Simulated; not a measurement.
## Step by step: formation energy of HC6 (Cm) from the elements

This concerns the formation energy of HC6 (Cm) from the elements. Reaction: 6 C (graphite) + 1/2 H2 (gas) → HC6 (Cm). A negative value means that the right-hand side lies lower. The value is per atom of the solid.

HC6 (Cm), 14 atoms in the cell; this is a structure built by hand that this text hasn't matched to a measured one. Conventional cell: a = 12.8470 Å, b = 2.4673 Å, c = 7.5542 Å, α = 90.00°, β = 92.18°, γ = 90.00°.

The program with PAW potentials; structures come from PBE+D3(BJ) relaxations, nuclei static, no net charge. The program runs with its PAW set soft_1. Other levels take these structures. The lattices are those relaxed with PBE+D3(BJ), so at other levels the solids can be strained. A dispersion term (D3(BJ), or D4 for r2SCAN) was computed beside these levels and is taken off wherever the name lacks it. Space groups of crystals are read within 0.01 Å.

Total energies of the cells in eV, at zero smearing width. They compare only within one column; the weights balance every element.

```
cell          atoms  weight       r2SCAN
------------  -----  ------  -----------
HC6 (Cm)         14      +1  -3051.44463
C (graphite)      4      −3  -1006.65673
H2 (gas)          2      −1    -31.88930
```

r2SCAN: (-3051.44463) − 3 × (-1006.65673) − (-31.88930) = 0.415 eV; dividing by 14 atoms gives 0.03 eV/atom.

What follows from the r2SCAN value: A formula unit of HC6 has 7 atoms, so it forms with 0.0296 × 7 = 0.207 eV, or 20.0 kJ/mol at 96.485 kJ/mol per eV.
